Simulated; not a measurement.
Reference: Cu (Fm-3m), PBEsol, rigid bands (plane waves, PAW, scalar-relativistic); axes and stresses refer to this cell.

```xyz
1
Lattice="0.0000 1.7822 1.7822 1.7822 0.0000 1.7822 1.7822 1.7822 0.0000" Properties=species:S:1:pos:R:3 pbc="T T T"
Cu     0.0000     0.0000     0.0000
```

The root-mean-square Fermi velocity is 10.9 ×10⁵ m/s. The resistivity times mean free path is 6.5 ×10⁻¹⁶ Ω·m² and the density of states at the Fermi level per atom comes out as 0.30 states/eV.

Q: Change: uniaxial stress along [110] of 2 GPa (compression positive). What happens to root-mean-square Fermi velocity, resistivity times mean free path, density of states at the Fermi level per atom?

A: root-mean-square Fermi velocity moves little, to 10.9 ×10⁵ m/s; resistivity times mean free path moves little, to 6.5 ×10⁻¹⁶ Ω·m²; density of states at the Fermi level per atom moves little, to 0.30 states/eV.

Q: Change: uniaxial stress along [111] of -1 GPa (compression positive). What happens to root-mean-square Fermi velocity, resistivity times mean free path, density of states at the Fermi level per atom?

A: root-mean-square Fermi velocity moves little, to 10.9 ×10⁵ m/s; resistivity times mean free path moves little, to 6.5 ×10⁻¹⁶ Ω·m²; density of states at the Fermi level per atom moves little, to 0.30 states/eV.

Q: Change: uniaxial stress along [111] of 1 GPa (compression positive). What happens to root-mean-square Fermi velocity, resistivity times mean free path, density of states at the Fermi level per atom?

A: root-mean-square Fermi velocity moves little, to 10.9 ×10⁵ m/s; resistivity times mean free path moves little, to 6.5 ×10⁻¹⁶ Ω·m²; density of states at the Fermi level per atom moves little, to 0.30 states/eV.

Q: Change: uniaxial stress along [111] of 2 GPa (compression positive). What happens to root-mean-square Fermi velocity, resistivity times mean free path, density of states at the Fermi level per atom?

A: root-mean-square Fermi velocity moves little, to 10.9 ×10⁵ m/s; resistivity times mean free path moves little, to 6.5 ×10⁻¹⁶ Ω·m²; density of states at the Fermi level per atom moves little, to 0.30 states/eV.

Q: Change: uniaxial stress zz = 1 GPa (compression positive). What happens to root-mean-square Fermi velocity, resistivity times mean free path, density of states at the Fermi level per atom?

A: root-mean-square Fermi velocity moves little, to 10.9 ×10⁵ m/s; resistivity times mean free path moves little, to 6.5 ×10⁻¹⁶ Ω·m²; density of states at the Fermi level per atom moves little, to 0.30 states/eV.

Q: Change: uniaxial stress zz = 2 GPa (compression positive). What happens to root-mean-square Fermi velocity, resistivity times mean free path, density of states at the Fermi level per atom?

A: root-mean-square Fermi velocity moves little, to 10.9 ×10⁵ m/s; resistivity times mean free path moves little, to 6.5 ×10⁻¹⁶ Ω·m²; density of states at the Fermi level per atom moves little, to 0.30 states/eV.

Metals at this level; values at 300 K, both spins, means over directions. As a rough test of the mesh, the Fermi surface's area from every second k point differs by up to 3 %. The product of resistivity and mean free path takes one path for all states. Spin-orbit coupling is left out unless a row names it. Stresses and pressures are the targets of the relaxation.  The structure type is held under load, also where the real crystal would transform.
